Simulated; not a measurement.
Step 11 of a relaxation of a melt-quenched model of amorphous Si21C12N19 on fcc Cu (111). It is a model cell: composition and starting density were chosen by hand.

```xyz
100
Lattice="7.7004 0.0000 0.0000 0.0000 8.8917 0.0000 0.0000 0.0000 18.9089" Properties=species:S:1:pos:R:3 pbc="T T T"
Cu    -0.0729     1.7710     0.3393
Cu     1.2602     3.8917     0.3230
Cu    -0.0535     6.1045     0.2385
Cu     1.1807     8.4510     0.2984
Cu     2.5638     1.7478    -0.3141
Cu     3.8472     4.0448     0.2866
Cu     2.3919     6.2714     0.6118
Cu     3.6979     8.3855     0.1498
Cu     5.0611     1.7751     0.1556
Cu     6.3523     3.9798     0.3695
Cu     5.0978     6.2670     0.4553
Cu     6.2504     8.5466     0.3838
Cu     1.2727     1.0072     2.3038
Cu    -0.0524     3.2169     2.4030
Cu     1.2044     5.3813     2.4769
Cu    -0.0471     7.6157     2.3588
Cu     3.8093     0.9963     2.2664
Cu     2.5687     3.1961     2.3244
Cu     3.7912     5.4627     2.5546
Cu     2.5211     7.7101     2.5103
Cu     6.3585     1.0075     2.4420
Cu     5.0652     3.2137     2.3564
Cu     6.3516     5.4512     2.4817
Cu     5.0747     7.6974     2.5437
Cu     0.0055     0.1510     4.3811
Cu     1.3155     2.4733     4.3709
Cu    -0.0433     4.6700     4.4999
Cu     1.2681     6.8466     4.5388
Cu     2.5760     0.2570     4.4815
Cu     3.8542     2.4494     4.4684
Cu     2.5251     4.6521     4.5560
Cu     3.8260     6.8897     4.6619
Cu     5.1647     0.2573     4.6444
Cu     6.3652     2.4853     4.4489
Cu     5.0678     4.6913     4.5473
Cu     6.3716     6.8975     4.6482
Cu     0.0919     1.6341     6.2593
Cu     1.2259     3.9053     6.6200
Cu     0.0516     6.1329     6.6145
Cu     1.3708     8.2965     6.5434
Cu     2.5980     1.6246     6.5748
Cu     3.7765     3.8990     6.6400
Cu     2.5877     6.1051     6.7970
Cu     3.8941     8.3481     6.6600
Cu     5.1298     1.7894     6.7218
Cu     6.3181     4.0092     6.4969
Cu     5.2658     6.1450     7.0289
Cu     6.4760     8.3570     6.7820
Si     7.0317     0.0565    10.2779
Si     6.4794     1.0336    17.0175
Si     3.3548     2.4343     8.6347
Si     3.1226     4.9315     8.8259
Si     1.0687     8.1752    15.3543
Si     5.1290     4.7421    13.7719
Si     1.8284     3.3760    14.1387
Si     7.3795     5.5803    14.5542
Si     5.0617     6.4629    16.1043
Si     1.3317     3.1625    10.0584
Si     1.3558     5.9547    11.2362
Si     3.3821     1.2250    16.3375
Si     1.2731     3.0365    16.9671
Si     6.5690     3.3202    15.2531
Si     7.3593     3.0753     8.2378
Si     5.5528     1.1753    14.0450
Si     1.1888     5.5282    17.0494
Si     3.4868     5.8243    17.6124
Si     6.0578     7.7908    12.6933
Si     3.8522     7.7845    14.4995
Si     6.7857     7.3092    17.4165
C      1.3308     8.5426    12.4445
C      7.4720     1.2459     8.1100
C      7.3599     6.2706    10.7028
C      5.6952     5.5389     8.9818
C      2.1052     7.2673    12.2978
C      0.6209    -0.1231    13.6202
C      6.8752     5.2450     9.8585
C      3.3895     5.3086    13.2598
C      0.8480     0.6548    11.3103
C      4.7629     1.7473     9.7006
C      3.0555     6.7122    13.1815
C      5.8456     4.9323    15.4846
N      5.1221     1.1131    15.8133
N      7.3807     2.4182    16.4476
N      2.4233     2.6066    15.5570
N      2.0995     4.7348    10.2747
N      7.3392     0.0293     8.5792
N      2.7281     8.6628    15.5333
N      6.9873     0.2906    13.4126
N      2.4249     4.4306    12.9686
N      1.3504     1.8479    11.2568
N      4.6540     8.7659    13.2858
N      6.2895     6.1795    13.3133
N      4.5909     5.4853     9.5922
N      6.5607     7.4716    11.0206
N      7.6109     8.6412    16.5568
N      0.8949     6.4236    15.4266
N      5.4817     2.9155    13.8359
N      7.2997     3.9451     9.8124
N      5.5609     1.1014    10.3192
N      0.2531     3.9308    14.3193
```

These are PBE, scalar-relativistic without spin-orbit coupling (plane waves to 420 eV, PAW) values and carry that method's errors. Sampling: a 2×2×1 Γ-centred mesh; Fermi-Dirac width 0.1 eV; no spin polarisation, though the count of electrons is odd.

**Question.** Predict the force on each atom.

**Answer.** 
```
atom     Fx     Fy     Fz
----  -----  -----  -----
Cu1    0.01   0.02   0.00
Cu2    0.00   0.00  -0.01
Cu3    0.06   0.04  -0.04
Cu4   -0.02   0.01  -0.01
Cu5    0.01   0.01  -0.06
Cu6   -0.05   0.05  -0.02
Cu7    0.16  -0.06  -0.35
Cu8   -0.01   0.04   0.08
Cu9    0.05  -0.02  -0.04
Cu10   0.00   0.02   0.01
Cu11  -0.13   0.00  -0.11
Cu12   0.04  -0.06  -0.06
Cu13   0.01  -0.01  -0.01
Cu14   0.00   0.01   0.00
Cu15   0.00   0.01  -0.03
Cu16   0.01  -0.01   0.00
Cu17   0.00   0.00   0.03
Cu18  -0.02   0.02  -0.01
Cu19   0.00   0.01  -0.04
Cu20   0.00   0.01   0.00
Cu21   0.00   0.01   0.00
Cu22   0.01  -0.01   0.03
Cu23   0.01   0.02  -0.02
Cu24   0.00  -0.01   0.02
Cu25   0.02   0.00   0.01
Cu26  -0.02  -0.02   0.00
Cu27   0.02   0.00  -0.01
Cu28   0.00  -0.01   0.00
Cu29   0.00   0.01   0.00
Cu30  -0.01   0.00   0.02
Cu31  -0.02   0.00   0.00
Cu32   0.01   0.01   0.02
Cu33   0.00   0.01  -0.01
Cu34   0.01   0.00   0.02
Cu35  -0.01   0.01  -0.02
Cu36   0.00  -0.02  -0.02
Cu37   0.04   0.00   0.01
Cu38  -0.02  -0.01   0.04
Cu39   0.01   0.01   0.01
Cu40  -0.01   0.00  -0.03
Cu41   0.04  -0.02  -0.02
Cu42  -0.05   0.05   0.05
Cu43   0.02  -0.03   0.01
Cu44   0.00  -0.01   0.02
Cu45   0.07  -0.02   0.00
Cu46   0.04  -0.07   0.06
Cu47  -0.01   0.04  -0.03
Cu48  -0.09  -0.10  -0.18
Si49   0.00  -0.07   0.06
Si50   0.04   0.00  -0.01
Si51   0.06   0.01  -0.03
Si52  -0.12  -0.08  -0.03
Si53  -0.02  -0.01  -0.04
Si54  -0.09   0.00   0.01
Si55  -0.02   0.00   0.11
Si56  -0.06  -0.05   0.03
Si57  -0.08   0.06   0.02
Si58   0.02   0.05   0.10
Si59   0.13  -0.09   0.16
Si60   0.02   0.04  -0.05
Si61  -0.03   0.04   0.00
Si62   0.02   0.04  -0.02
Si63  -0.07   0.04  -0.04
Si64   0.00  -0.01  -0.03
Si65   0.14   0.05   0.13
Si66  -0.26  -0.14   0.29
Si67  -0.06   0.06   0.01
Si68  -0.02   0.00  -0.07
Si69   0.08   0.02   0.13
C70    0.01   0.00  -0.03
C71   -0.03  -0.02  -0.06
C72   -0.14  -0.05  -0.07
C73   -0.02  -0.05   0.19
C74   -0.06   0.01  -0.02
C75   -0.03  -0.02   0.01
C76    0.00   0.19  -0.02
C77    0.08   0.14   0.09
C78    0.09   0.13  -0.06
C79   -0.04  -0.06  -0.04
C80    0.01  -0.07   0.03
C81    0.11   0.02  -0.08
N82   -0.02  -0.01   0.07
N83   -0.02  -0.02   0.01
N84   -0.03   0.02  -0.04
N85    0.02  -0.01  -0.09
N86    0.13   0.14   0.20
N87    0.01  -0.01   0.02
N88    0.01  -0.01   0.00
N89   -0.02   0.00  -0.19
N90   -0.05  -0.10   0.00
N91    0.02   0.00   0.01
N92    0.04   0.01   0.02
N93    0.12   0.01  -0.11
N94    0.04  -0.08   0.01
N95   -0.10   0.00   0.08
N96    0.05   0.02   0.04
N97    0.01  -0.01  -0.01
N98    0.01  -0.08  -0.03
N99   -0.03   0.06   0.06
N100   0.01  -0.04  -0.02
```
(forces in eV/Å)
